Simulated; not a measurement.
All values below come from PBE (plane waves to 420 eV, PAW).

Host crystal: rock-salt TiN, a metal or without a clear band gap (PBE).

Planar average of the electrostatic potential across the slab, in eV from the Fermi level, for S on the 1x1 (100) surface of rock-salt TiN (cut with top plane N + Ti), one in a 2x1 cell, started at the site 'bridge N-Ti (span 2.1 Å)':

(z (Å), V (eV)): (5.10, 2.90); (5.38, 2.90); (5.67, 2.90); (5.95, 2.90); (6.23, 2.89); (6.52, 2.89); (6.80, 2.87); (7.08, 2.85); (7.37, 2.79); (7.65, 2.68); (7.93, 2.44); (8.22, 1.92); (8.50, 0.76); (8.78, -2.02); (9.07, -8.99); (9.35, -16.24); (9.63, -18.34); (9.92, -14.57); (10.20, -8.57); (10.48, -4.25); (10.77, -3.17); (11.05, -7.20); (11.33, -14.51); (11.62, -19.05); (11.90, -17.34); (12.18, -10.98); (12.47, -5.08); (12.75, -2.80); (13.03, -4.92); (13.32, -10.62); (13.60, -16.95); (13.88, -18.88); (14.17, -14.60); (14.45, -7.10); (14.73, -2.34); (15.02, -2.29); (15.30, -6.04); (15.58, -13.01); (15.87, -17.60); (16.15, -16.11); (16.43, -10.16); (16.72, -4.46); (17.00, -0.52); (17.28, 2.01); (17.57, 2.69); (17.85, 1.41); (18.13, -0.25); (18.42, -0.69); (18.70, -0.19); (18.98, 1.58); (19.27, 3.98); (19.55, 5.19); (19.83, 5.67); (20.12, 5.86); (20.40, 5.94); (20.68, 5.97); (20.97, 5.99); (21.25, 5.99); (21.53, 5.99); (21.82, 5.99); (22.10, 5.99); (22.38, 5.99); (22.67, 5.99); (22.95, 5.99)

Set-up: 17 atoms, 6.5 Å thick at the start under the adsorbate (thin: gaps and levels are the slab's own); mesh 5x10x1; 0.1 eV smearing; dipole correction on; 8 atoms held, the rest relaxed; no symmetry held; no spin, no spin-orbit, no U, no dispersion correction. At the end it is bonded to Ti. In PBE it is, or lies within 0.03 eV of, the lowest of the starts that converged.

Task: The surface cell has an area of 18.04 Å². What dipole along the normal does the step between the two vacuum levels imply?

Result: the top vacuum level lies 3.09 eV above the bottom one; p = −ε₀ A ΔV (ε₀ = 0.005526 e/(V·Å)) gives -0.31 e·Å a cell.
